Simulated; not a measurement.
Take MoSe2 in the 2H-MoS2 type structure (space group P6_3/mmc, No. 194; a = 3.228 Å, c = 12.346 Å; layered, stacked along the Cartesian z axis) as the base. Axes: x lies along a and z along c of the hexagonal cell.

Now apply this change: biaxial strain +2.14 %, plane normal [001], relaxed out of plane (Cartesian); in-plane vectors clamped, the third vector and the atoms free.

Levels (PAW, earlier PAW set): PBEsol-D3(BJ) (420 eV, scalar-relativistic without spin-orbit coupling); PBEsol+SOC (420 eV, noncollinear with spin-orbit coupling).

The geometry is relaxed with PBEsol-D3(BJ).

| Item | Value |
|---|---|
| PBEsol-D3(BJ) lowest conduction level above the VBM at special points | K 0.80 eV; H 0.81 eV; M 1.21 eV; L 1.25 eV |
| PBEsol-D3(BJ) smallest direct gap | 1.35 eV |
| PBEsol-D3(BJ) valence-band top at Γ | 0.00, -0.42, -1.32 eV |

### Question
How does going to PBEsol+SOC change the lowest conduction level above the VBM at special points, smallest direct gap, hole mass and valence-band top at Γ?

### Answer
The lowest conduction level above the VBM at special points changes from K 0.80 eV; H 0.81 eV; M 1.21 eV; L 1.25 eV to K 0.78 eV; H 0.78 eV; M 1.20 eV; L 1.23 eV; the smallest direct gap decreases by 0.04 eV, from 1.35 eV to 1.31 eV; the hole mass amounts to 3.0 mₑ out of plane, 0.49 mₑ in plane (at Γ); the valence-band top at Γ (three highest Kramers pairs, from the VBM) changes from 0.00, -0.42, -1.32 eV to 0.00, -0.44, -1.31 eV.

Single points use the geometry relaxed with PBEsol-D3(BJ). The spin-orbit shifts are approximate. Effective masses come from finite differences of ±0.01 Å⁻¹. No phonon test of stability was made.
